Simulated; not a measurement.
# Nb: response to strain

Consider Nb in the bcc (W type) structure (space group Im-3m, No. 229; a = 3.3045 Å; relaxed with 0.1 eV smearing). Axes: x, y, z lie along the cube axes.

Strains are applied to the cell and any free atomic positions relax.

Computed with r2SCAN, PAW, 500 eV (no spin-orbit coupling).

Candidates:
(a) uniaxial strain ε_zz = +2.50 %
(b) uniaxial strain ε_zz = +0.50 %
(c) uniaxial strain ε_zz = +1.50 %
(d) uniaxial strain ε_zz = +1.00 %

Notes on the quantities. energy relative to the base: free energy F.

Q: Order them by energy relative to the base, highest first.

A: (a) uniaxial strain ε_zz = +2.50 % (+8.5 meV/atom), (c) uniaxial strain ε_zz = +1.50 % (+3.1 meV/atom), (d) uniaxial strain ε_zz = +1.00 % (+1.4 meV/atom), (b) uniaxial strain ε_zz = +0.50 % (+0.4 meV/atom)

Whether these cells are dynamically stable was not tested. The final runs are not spin-polarised.
